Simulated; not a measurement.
Effect of uniaxial strain ε_zz = +2.00 % on GaN

The parent structure is GaN in the zinc blende structure (space group F-43m, No. 216; a = 4.455 Å). Axes: x, y, z lie along the cube axes.

The change: uniaxial strain ε_zz = +2.00 %, all other strain components held at zero, atoms relaxed at fixed cell.

Calculations: plane-wave PAW DFT at the LDA level (unnamed code 420 eV), no SOC. Settings: 13×13×13 k-points, 0.05 eV Fermi–Dirac smearing.

| quantity | base | changed | shift |
|---|---|---|---|
| space group | F-43m (No. 216) | I-4m2 (No. 119) | – |
| shortest interatomic distance | 1.929 Å | 1.942 Å | +0.013 Å |
| energy relative to the base (free energy F) | 0 meV/atom | +3.9 meV/atom | +3.9 meV/atom |
| pressure (mean of the normal stresses, compression positive) | 0.00 GPa | -3.86 GPa | -3.86 GPa |
| band gap (direct at Γ in both cells) | 1.96 eV | 1.79 eV | -0.161 eV |
| stress (xx, yy, zz, yz, xz, xy; compression positive) | – | (-2.95, -2.95, -5.69, 0.00, 0.00, 0.00) GPa | – |

Final structure:

```
GaN
1.0
    0.00000     2.22769     2.27224
    2.22769     0.00000     2.27224
    2.22769     2.22769     0.00000
Ga N
1 1
Direct
  0.00000   0.00000   0.00000
  0.25000   0.25000   0.25000
```

Cost of the whole job for the changed cell (relaxation, final SCF and bands): roughly 15 core-seconds.

Whether these cells are dynamically stable was not tested. This is not the structure that GaN has at room temperature and ambient pressure.
